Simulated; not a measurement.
DFT, PBE, plane waves, the program's default PAW files: diamond-structure Si with 1 P on Si sites, atoms displaced (Si63P), unrelaxed at the host's lattice constant, 64 atoms. Basis and mesh were picked for this test and aren't claimed converged.

* **cell**: 10.86, 10.86, 10.86 Å; 90, 90, 90°
* **distance to the nearest atom**: 2.25 to 2.37 Å
* **task**: md
* **k mesh**: 2×2×2
* **hamiltonian.xc**: pbe
* **kind of files**: paw
* **scf.occupations.method**: gaussian
* **scf.occupations.width**: 0.05 eV
* **output.forces**: true
* **md.timestep**: 1 fs
* **md.n_steps**: 12
* **md.ensemble**: nve
* **md.temperature**: 600 K
* **md.initial_velocities**: maxwell_boltzmann
* **md.seed**: 7
* **memory maximum (--max-ram)**: 200GiB
* **accuracy**: medium (default)
* **basis.precision**: auto (default)
* **basis.xc_grid**: 2 (default)
* **scf.eigensolver.kind**: auto (default)
* **scf.mixing.algorithm**: auto (default)
* **scf.mixing.preconditioner**: auto (default)
* **scf.lower_state_search**: light (default)
* **k-points after symmetry**: 8
* **bands at the start**: 193
* **electrons**: 257
* **plane waves at Γ**: 25173
* **cutoff (eV)**: 420
* **FFT grid**: 75×75×75
* **symmetry operations**: 1

Machine: one whole node, Arm Neoverse V2, 96 cores on 1 socket, no SMT, 1 L3 cache group; 94 cores' worth of CPU time may be used.

Wall times, medians of two to five repeats, each run alone on the node (launch to exit). Processes are pinned to neighbouring cores unless said otherwise. Build: release build for Arm (Neoverse V2), one process with threads. Other compilers and libraries give other times. Scratch files lie in a memory file system.

All on 88 threads. The candidates, on 88 cores each, agree within 1.0 meV/atom in energy, 10 meV/Å in forces (largest component):
A. scf.convergence.dr2_threshold = 1e-06 eV, md.density_extrapolation = not set
B. scf.convergence.dr2_threshold = 1e-07 (default), md.density_extrapolation = none
C. scf.convergence.dr2_threshold = 1e-09 eV, md.density_extrapolation = not set
D. scf.convergence.dr2_threshold = 6.4e-08 (default), md.density_extrapolation = not set
E. scf.convergence.dr2_threshold = 0.0001 eV, md.density_extrapolation = not set

Which of these settings finishes first?

E (scf.convergence.dr2_threshold = 0.0001 eV, md.density_extrapolation = not set), 22 s. At the other end B takes 1.6× as long.

| candidate | wall time | repeats | SCF iterations (all cycles of the run, searches included) |
|---|---|---|---|
| E | 22 s | 2 runs within 1 % | 41 |
| A | 24 s | 2 runs within 1 % | 50 |
| D | 27 s | 2 runs within 1 % | 61 |
| C | 31 s | 2 runs within 1 % | 81 |
| B | 34 s | 2 runs within 1 % | 112 |

From the slowest to the fastest: The largest move is in band solves (diag): 24 s to 12 s. The band solves carry the change: the iterations make 330912 against 145990 applications of H to a band, at 0.071 against 0.082 ms of diag time each. What the program resolved moves too: residual threshold (eV) from 1e-07 to 0.0001. In the fastest run the program took: scf.mixing.algorithm MSR1, scf.mixing.preconditioner Resta, scf.eigensolver.kind band_cg, --slots 8, --kpoint-pools 1.

Keys are those of the program.
